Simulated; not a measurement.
Results of HSE06 (PAW) for cubic perovskite RbCaF₃ (cubic form, which distorts at low temperature).

Settings: plane-wave cutoff 460 eV, 6×6×6 k mesh, Fermi–Dirac smearing 0.01 eV, scalar-relativistic PAW data made under PBE.

The cell is scaled about its equilibrium volume:

| V (Å³/atom) | P (GPa) | direct gap at Γ (eV) | smallest gap on the k mesh (eV) |
|---|---|---|---|
| 17.069 | 2.94 | 8.987 | 8.867 |
| 17.518 | 1.37 | 8.847 | 8.714 |
| 18.030 | -0.16 | 8.695 | 8.550 |
| 18.416 | -1.17 | 8.585 | 8.433 |
| 18.866 | -2.20 | 8.462 | 8.303 |

The fundamental gap (8.57 eV at the equilibrium volume, on the SCF mesh) lies elsewhere than Γ–Γ.

Note: the relaxation could not lower the start's symmetry, so the cell can be a saddle point above a distorted one.

Spin–orbit coupling is not included.
